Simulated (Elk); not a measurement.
## Several settings converged on LaP (I4mm, 2 atoms in the cell)

```yaml
crystal:
  lattice:
    - [0.00000, 3.02415, 3.02415]
    - [3.02415, 0.00000, 3.02415]
    - [3.02415, 3.02415, 0.00000]
  atoms:
    - { symbol: La, position: [0.00827, 0.00827, 0.99173] }
    - { symbol: P, position: [0.50000, 0.50000, 0.50000] }
```

Base method: LDA (PW92), all-electron FP-LAPW, Elk's shipped species files, APW+lo basis with extra local orbitals in Elk 10.2.4.

Base settings: rgkmax = 8; swidth = 0.00367493 Ha; ngridk = 4 4 4; gmaxvr = 16 1/bohr; nxlo = 2; lorbcnd = true; lmaxi = 3; maxscl = 100.

**The k-point mesh at a smearing width of 0.02 eV**

In this ladder: swidth = 0.000734986 Ha.

Only quantities that move along the ladder and can be compared are tabulated.

```tsv
ngridk	free energy less the last step's (meV/atom)
3 3 3	94.10
4 4 4	22.57
5 5 5	10.38
6 6 6	4.22
7 7 7	2.03
10 10 10	0.27
13 13 13	0.00
```

Coarsest ngridk that holds the free energy within 1 meV/atom of the last step, with all finer ones: 10 10 10; the step before is off by 2.0 meV/atom.

**The width of Fermi-Dirac smearing**

In this ladder: ngridk = 7 7 7.

Narrow widths need finer meshes than wide ones, so the last steps can hold mesh noise.

Only quantities that move along the ladder and can be compared are tabulated; pressure and forces are left out, as mesh noise rules them at narrow widths.

| swidth | free energy less the last step's (meV/atom) | energy extrapolated to zero width less the last step's (meV/atom) |
|---|---|---|
| 0.0367493 Ha | -1048.15 | 182.45 |
| 0.0183747 Ha | -156.67 | 73.69 |
| 0.0110248 Ha | -25.25 | 12.60 |
| 0.00734986 Ha | 0.00 | 0.00 |

Widest swidth that holds the energy extrapolated to zero width within 2 meV/atom: not settled: the last two steps still differ by 13 meV/atom, over half the tolerance, so the ladder does not show it.

Widest swidth that holds the free energy within 5 meV/atom: not settled: the last two steps still differ by 25 meV/atom, over half the tolerance, so the ladder does not show it.

On the base run: the starting cell comes from a database of computed structures (which also holds hypothetical and non-ambient phases and stackings), without a prior relaxation at this level. Its lattice was rescaled by up to half a per cent. One atom was moved a little off its site on purpose. Values depend on the basis (sphere radii, cutoffs, local orbitals), which need not be converged. Without a gap this mesh is coarse (it stands for a supercell whose shortest vector is 17 Å).

Left out of this page: 1 run of the series outside the window shown, repeating another row's setting, or not comparable.
